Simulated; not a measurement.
A structure of hcp Ti (0 0 1) on corundum In2O3 (0 0 1) (film strained to the substrate, started from cuts of the bulks and a machine-learned relaxation) off equilibrium:

```
CELL_PARAMETERS angstrom
      5.57570     0.00000     0.01412
      2.78785     4.82870    -0.00298
     -0.62288     1.14501    25.89402
ATOMIC_POSITIONS crystal
  In 0.70140 0.63126 0.11087
  In 0.02195 0.96032 0.14543
  In 0.36095 0.36600 0.01411
  In 0.37063 0.28367 0.20838
  O  0.99826 0.33189 0.17301
  O  0.85457 0.24449 0.07578
  O  0.67895 0.92828 0.16976
  O  0.00651 0.71003 0.07743
  O  0.41369 0.60745 0.16816
  O  0.41107 0.83969 0.04478
  In 0.05894 0.92547 0.30317
  In 0.39952 0.25175 0.32951
  In 0.70923 0.60875 0.23331
  In 0.74852 0.56657 0.39851
  O  0.37204 0.61253 0.36330
  O  0.08482 0.56886 0.26733
  O  0.07411 0.20824 0.36316
  O  0.38327 0.96799 0.26740
  O  0.77414 0.90966 0.36352
  O  0.68291 0.26616 0.26716
  In 0.44076 0.20892 0.48986
  In 0.78748 0.54152 0.52047
  In 0.08703 0.89717 0.42444
  In 0.00818 0.78776 0.58926
  O  0.44359 0.04057 0.66114
  O  0.46496 0.84297 0.46004
  O  0.54948 0.37918 0.55701
  O  0.77214 0.25790 0.46047
  O  0.18502 0.16905 0.55065
  O  0.06649 0.55289 0.45836
  Ti 0.79919 0.75044 0.68757
  Ti 0.57015 0.31688 0.62897
  Ti 0.28748 0.78837 0.68448
  Ti 0.09237 0.25172 0.61962
  Ti 0.33306 0.27324 0.72662
  Ti 0.42628 0.76672 0.78217
  Ti 0.84399 0.26969 0.73384
  Ti 0.96755 0.69858 0.78964
  Ti 0.63612 0.72030 0.87636
  Ti 0.60347 0.22792 0.82135
  Ti 0.12086 0.75010 0.91438
  Ti 0.12352 0.19332 0.84349
  Ti 0.56772 0.77625 0.97830
  Ti 0.61210 0.21440 0.91850
  Ti 0.00914 0.96693 0.02799
  Ti 0.05156 0.27965 0.93824
```

All values below come from PBE (plane waves to 420 eV, PAW). Spin–orbit coupling is left out; the runs are not spin-polarised. Its k-point mesh 6×6×1, Fermi–Dirac width 0.05 eV.

**Question.** What forces act on the atoms (eV/Å, in the order given), and what is the pressure?

**Answer.** 
```csv
atom,Fx,Fy,Fz
In1,-0.013,-0.070,0.128
In2,0.071,0.016,0.312
In3,0.009,-0.030,-0.264
In4,-0.026,-0.026,0.053
O5,-0.046,-0.112,0.105
O6,-0.328,-0.154,-0.196
O7,0.024,-0.097,-0.021
O8,0.181,-0.188,-0.344
O9,0.039,0.373,-0.069
O10,-0.322,-0.201,0.253
In11,0.018,0.000,-0.029
In12,-0.005,0.021,-0.021
In13,0.021,0.014,0.275
In14,0.029,0.062,-0.269
O15,-0.001,0.032,0.047
O16,0.072,-0.034,-0.062
O17,-0.096,-0.057,0.078
O18,0.045,0.053,-0.072
O19,0.103,0.033,0.113
O20,-0.074,-0.026,-0.014
In21,-0.081,-0.077,0.113
In22,-0.027,0.492,-0.339
In23,0.015,-0.038,-0.072
In24,0.312,0.253,-0.196
O25,-0.298,0.819,-0.520
O26,0.275,-0.012,-0.063
O27,-0.130,0.185,0.393
O28,-0.151,-0.145,-0.260
O29,-0.309,0.017,0.525
O30,0.082,-0.079,-0.119
Ti31,0.457,-0.716,0.384
Ti32,-0.459,-0.279,-0.162
Ti33,-0.360,-0.346,0.122
Ti34,0.819,-0.273,-0.178
Ti35,-0.051,-0.141,0.373
Ti36,-0.170,0.471,-0.372
Ti37,0.182,-0.044,0.225
Ti38,-0.008,0.136,0.435
Ti39,-0.062,0.083,-0.098
Ti40,-0.071,-0.122,-0.074
Ti41,0.041,0.153,-0.681
Ti42,-0.163,-0.031,-0.299
Ti43,-0.299,0.103,0.117
Ti44,-0.052,-0.137,0.919
Ti45,0.565,0.472,-0.059
Ti46,0.241,-0.350,-0.118
```

Pressure: 1.63 GPa.
